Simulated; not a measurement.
Take Mn$_{3}$Rh in the Cu3Au type structure (space group Pm-3m, No. 221; a = 3.5534 Å; not spin-polarised; relaxed with 0.1 eV smearing) as the base. Axes: x, y, z lie along the cube axes.

All numbers come from PBEsol/PAW, scalar-relativistic without spin-orbit coupling.

A first run, uniaxial strain ε_yy = −1.22 %, gives secant values C11 ≈ 450 GPa and C12 ≈ 250 GPa from its stress. A second run applies biaxial strain −1.15 %, plane normal [001], relaxed out of plane.

Task: What does linear elasticity predict for −ε⊥/ε∥ in the second run, and what does the run give?

Result: Linear elasticity: 2 C12/C11 = 1.11. The run gives 1.10; any difference comes from nonlinear terms at these strains and numerical noise.

No phonon test of stability was made. The final runs are not spin-polarised.
